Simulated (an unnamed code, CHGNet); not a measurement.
# Cubic perovskite SrVO3, equilibrium lattice constant a

Reference value: 3.842 Å (measured, temperature not stated, not corrected to a static lattice; as tabulated in Marks et al. (2021), arXiv:2103.05797).

```tsv
level (code)	value (Å)
CHGNet 0.3.0 (CHGNet)	___
LDA (unnamed code)	3.773
PBE (unnamed code)	3.858
rVV10 (unnamed code)	3.871
r²SCAN+rVV10 (unnamed code)	3.818
```

Question: Some entries are withheld; supply them.

Answer: 
- CHGNet 0.3.0 (CHGNet), value (Å): 3.906

Differences against the reference: CHGNet 0.3.0 +1.67 %, LDA -1.80 %, PBE +0.42 %, rVV10 +0.75 %, r²SCAN+rVV10 -0.62 %.

The reference's temperature isn't stated, so close values are not ranked against it. Off by more than 1.25 % (a bound picked here): CHGNet 0.3.0 (+1.67 %), LDA (-1.80 %).

The measured value isn't corrected to a static lattice, so vibrations enter the comparison. A static lattice is as a rule a little smaller than the measured one. The crystal itself was run without spin with LDA, PBE, rVV10, r²SCAN+rVV10. CHGNet 0.3.0, LDA, PBE, rVV10, r²SCAN+rVV10: the relaxation could not lower the start's symmetry, so the cell can be a saddle point above a distorted one. rVV10, r²SCAN+rVV10: the run has no spin polarisation, so it can have missed a magnetic state. Cutoffs and k meshes differ between the levels. The unnamed code's density-functional and Hartree–Fock values are scalar-relativistic unless marked +SOC, with PAW data made under PBE.

Machine-learned potentials (CHGNet 0.3.0) are trained on DFT data, which may include these solids.

Differences are worked out from the printed values.

The unnamed code is a program for electronic structure.
